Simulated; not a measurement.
Cost and result by functional for the adsorption energy of Cl on the 1x1 (100) surface of rock-salt TiC (cut with top plane C + Ti), one in a 2x2 cell, started at the site 'top Ti', in the program (plane waves, PAW). Single points on the PBE structure, on one kind of machine; costs are rough ratios of the slab run's core time (references not counted) to the cheapest single point. r2SCAN's cost holds its higher cutoff (500 against 420 eV). Differences are taken against r2SCAN for comparison alone: no measured value is at hand, so the table doesn't rank accuracy.

Host crystal: rock-salt TiC, a metal or without a clear band gap (PBE).

Slab: 33 atoms, 6.6 Å thick at the start under the adsorbate (thin: gaps and levels are the slab's own); k 5x5x1, smearing 0.1 eV, dipole-corrected; 16 atoms held, the rest relaxed; symmetry of the start imposed; no spin, no spin-orbit, no U, no dispersion correction. At the end it is bonded to Ti. In PBE it is, or lies within 0.03 eV of, the lowest of the starts that converged. These notes are the PBE run's. Adsorption energies are against ½ Cl2(g). A negative adsorption energy means that the adsorbate is more stable on the surface than in its reference.

| functional | relative cost | adsorption energy (eV) | less r2SCAN (eV) |
|---|---|---|---|
| RPBE | 1 | -0.81 | 0.33 |
| r2SCAN | 2 | -1.14 | 0.00 |
| PBE (the relaxed run's value) | – | -0.90 | 0.24 |

The values span 0.33 eV, while the single points' costs differ by a factor of roughly 2. Differences are of unrounded values.

The program is a quantum-chemistry and plane-wave code.
